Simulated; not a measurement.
Data:

End structure of the (110) surface of zinc-blende BAs in its 1x1 cell (cut with top plane As + B, bottom plane As + B), outermost plane spacing 1.70 Å in the ideal cut:

```yaml
crystal:
  lattice:
    - [3.40082, 0.00000, 0.00000]
    - [0.00000, 4.80949, 0.00000]
    - [0.00000, 0.00000, 28.00000]
  atoms:
    - { symbol: As, position: [0.00000, 0.75956, 0.28140] }
    - { symbol: B, position: [0.50000, 0.55200, 0.30117] }
    - { symbol: As, position: [0.50000, 0.23584, 0.34801] }
    - { symbol: B, position: [0.00000, 0.99064, 0.34771] }
    - { symbol: As, position: [0.00000, 0.74082, 0.40848] }
    - { symbol: B, position: [0.50000, 0.49152, 0.40935] }
    - { symbol: As, position: [0.50000, 0.23972, 0.46976] }
    - { symbol: B, position: [0.00000, 0.98988, 0.46951] }
    - { symbol: As, position: [0.00000, 0.73972, 0.53024] }
    - { symbol: B, position: [0.50000, 0.48989, 0.53049] }
    - { symbol: As, position: [0.50000, 0.24083, 0.59152] }
    - { symbol: B, position: [0.00000, 0.99152, 0.59065] }
    - { symbol: As, position: [0.00000, 0.73585, 0.65199] }
    - { symbol: B, position: [0.50000, 0.49064, 0.65229] }
    - { symbol: As, position: [0.50000, 0.25957, 0.71860] }
    - { symbol: B, position: [0.00000, 0.05201, 0.69883] }
```

Set-up: 16 atoms, As8B8, 11.9 Å thick at the start; mesh 8x5x1; 0.025 eV smearing; dipole correction on; all atoms relaxed; held to the start's symmetry, so lower structures may exist; no spin, no spin-orbit, no U.

**Question.** What ionisation potential (bulk valence edge below the top vacuum level) does PBE run with an electronic-structure code give?

**Answer.** 4.98 eV

**Question.** Predict the electron affinity (the ionisation potential less the bulk band gap) from PBE.

**Answer.** 3.78 eV

**Question.** Estimate the surface energy (mean of both faces) that PBE returns for this input.

**Answer.** 91 meV/Å²
